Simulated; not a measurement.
# (CaS)7/(CdSe)7 rock salt (110) superlattice on CaS (CdSe held in this type, which need not be the stable form)

A (110) superlattice of 7 layers of CaS and 7 of CdSe (both in the rock salt type), in-plane lattice that of CaS; the cell holds Ca7S7Cd7Se7 (CdSe held in this type, which need not be the stable form). Offsets are the edge of CdSe less that of CaS.

Levels used, each named beside its values: PBE (plane waves to 420 eV, PAW); HSE06 (plane waves to 420 eV, PAW); HSE06 with spin-orbit coupling (plane waves to 420 eV, PAW). Geometries and values that name no level are of the first. Values not marked SOC have no spin–orbit coupling; PBE gaps are too small against experiment. Its k-point mesh 8×6×1, Fermi–Dirac width 0.01 eV. HSE06 ran on meshes of its own (4×3×1, 5×4×5); its edges and gaps are taken over the mesh and over extra points off it, mostly where PBE has its edges.

| Quantity | Value |
|---|---|
| period | 28.38 Å |
| in-plane lattice vector | 4.039 Å |
| PBE gap of the superlattice over the mesh and listed points off it | 0.09 eV |
| HSE06 gap of the superlattice over the mesh and listed points off it | 0.88 eV |
| HSE06+SOC gap of the superlattice over the mesh and listed points off it | 0.87 eV |
| valence offset with the HSE06 line-up | +1.23 eV |
| conduction offset with the HSE06 line-up | -1.87 eV |

```yaml
crystal:
  lattice:
    - [4.03887, 0.00000, 0.00000]
    - [0.00000, 5.71180, 0.00000]
    - [0.00000, 0.00000, 28.37565]
  atoms:
    - { symbol: Ca, position: [0.00000, 0.00000, 0.00050] }
    - { symbol: S, position: [0.00000, 0.50000, 0.99961] }
    - { symbol: Ca, position: [0.50000, 0.50000, 0.07064] }
    - { symbol: S, position: [0.50000, 0.00000, 0.07114] }
    - { symbol: Ca, position: [0.00000, 0.00000, 0.14229] }
    - { symbol: S, position: [0.00000, 0.50000, 0.14209] }
    - { symbol: Ca, position: [0.50000, 0.50000, 0.21333] }
    - { symbol: S, position: [0.50000, 0.00000, 0.21333] }
    - { symbol: Ca, position: [0.00000, 0.00000, 0.28438] }
    - { symbol: S, position: [0.00000, 0.50000, 0.28458] }
    - { symbol: Ca, position: [0.50000, 0.50000, 0.35603] }
    - { symbol: S, position: [0.50000, 0.00000, 0.35553] }
    - { symbol: Ca, position: [0.00000, 0.00000, 0.42617] }
    - { symbol: S, position: [0.00000, 0.50000, 0.42706] }
    - { symbol: Cd, position: [0.50000, 0.50000, 0.49585] }
    - { symbol: Se, position: [0.50000, 0.00000, 0.50112] }
    - { symbol: Cd, position: [0.00000, 0.00000, 0.57106] }
    - { symbol: Se, position: [0.00000, 0.50000, 0.56852] }
    - { symbol: Cd, position: [0.50000, 0.50000, 0.64103] }
    - { symbol: Se, position: [0.50000, 0.00000, 0.64210] }
    - { symbol: Cd, position: [0.00000, 0.00000, 0.71333] }
    - { symbol: Se, position: [0.00000, 0.50000, 0.71333] }
    - { symbol: Cd, position: [0.50000, 0.50000, 0.78564] }
    - { symbol: Se, position: [0.50000, 0.00000, 0.78457] }
    - { symbol: Cd, position: [0.00000, 0.00000, 0.85561] }
    - { symbol: Se, position: [0.00000, 0.50000, 0.85814] }
    - { symbol: Cd, position: [0.50000, 0.50000, 0.93082] }
    - { symbol: Se, position: [0.50000, 0.00000, 0.92555] }
```
